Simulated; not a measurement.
Start from NbN in the rock salt structure (space group Fm-3m, No. 225; a = 4.4119 Å; relaxed with 0.1 eV smearing).

Calculations: r2SCAN, no spin-orbit coupling.

For the base:

```
Property   Result
--------  -------
Pressure  0.0 GPa
Band gap     zero
```

One thing is altered: an isotropic linear strain of −1.90 %; the atoms relax in the strained cell.

Q: How does this affect the energy relative to the base, pressure and band gap?

A: The energy increases by 37 meV/atom; the pressure goes from zero to 21.0 GPa; the band gap remains zero.

No symmetry-breaking start was tried, so stability is untested.
